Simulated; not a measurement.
Here is the system:

```
Ge
1.0
    3.86598     0.00000     0.00000
   -1.93299     3.34804     0.00000
    0.00000     0.00000     6.38892
Ge
4
Direct
  0.33333   0.66667   0.00074
  0.66667   0.33333   0.50074
  0.33333   0.66667   0.37426
  0.66667   0.33333   0.87426
```

These are r2SCAN with spin-orbit coupling, rigid bands (plane waves, PAW) values and carry that method's errors. Condition of this run: hydrostatic pressure of 8.4 GPa (compression positive) (the target of the relaxation). How the cell was made: cell and atoms relaxed with PBEsol, then loaded as said.

Q: Predict the electron conductivity mass (n e² τ/σ) at 300 K and 10¹⁸ electrons per cm³, by direction if it differs.

A: 0.196 (x), 0.196 (y), 0.23 (z) mₑ.

Q: And the band gap?

A: 0.27 eV at this level; semilocal functionals usually fall short of the measured gap.

Rigid bands, one relaxation time for all states, no polarons. Geometry: cell and atoms relaxed with PBEsol.

Ge under load (space group P6_3/mmc) is not the form stable at room temperature and pressure; it is a metastable, high-pressure, high- or low-temperature or hypothetical form.
